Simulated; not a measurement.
Consider the energy of one form of C over another. The value is E(A) − E(B), in meV per atom.

A: C (lonsdaleite, P6₃/mmc), 4 atoms in the cell, k-point mesh 18×18×8 on the run's own vectors.
```cif
data_C4
_chemical_formula_sum 'C4'
_space_group_name_H-M_alt 'P 1'
_space_group_IT_number 1
_cell_length_a 2.51157
_cell_length_b 2.51157
_cell_length_c 4.18033
_cell_angle_alpha 90.000
_cell_angle_beta 90.000
_cell_angle_gamma 120.000
loop_
_space_group_symop_operation_xyz
  'x, y, z'
loop_
_atom_site_label
_atom_site_type_symbol
_atom_site_fract_x
_atom_site_fract_y
_atom_site_fract_z
_atom_site_occupancy
C1 C 0.33333 0.66667 0.06273 1
C2 C 0.66667 0.33333 0.56273 1
C3 C 0.33333 0.66667 0.43727 1
C4 C 0.66667 0.33333 0.93727 1
```

B: C (diamond, Fd-3m), 2 atoms in the cell, k-point mesh 16×16×16 on the run's own vectors.
```
C
1.0
    0.00000     1.78581     1.78581
    1.78581     0.00000     1.78581
    1.78581     1.78581     0.00000
C
2
Direct
  0.25000   0.25000   0.25000
  0.00000   0.00000   0.00000
```

Computed with an electronic-structure code (plane waves, PAW), its PAW set soft_1, cutoff 420 eV, 500 eV for r2SCAN. The structures are at rest with PBE; other levels are single points on them. HSE06 runs on coarser k-point meshes, mended by the PBE difference between the two meshes. Neutral cells; Fermi-Dirac smearing of at most 0.05 eV in the solids, energies taken to zero width. The lattices are those relaxed with PBE, so at other levels the solids can be strained, which adds to the spread. A dispersion term (D3(BJ), or D4 for r2SCAN) was computed beside these levels and is taken off wherever the name lacks it. Static lattices, no vibrational contributions.

### Question
Predict the value from r2SCAN.

### Answer
27 meV/atom for A less B, so C (diamond, Fd-3m) (B) lies lower.

### Question
How does the value move with the functional?

### Answer
```csv
Method,value (meV/atom),less r2SCAN
HSE06,27,0
```

The levels span only 0 meV/atom, too little to tell them apart.

The program is a first-principles code.
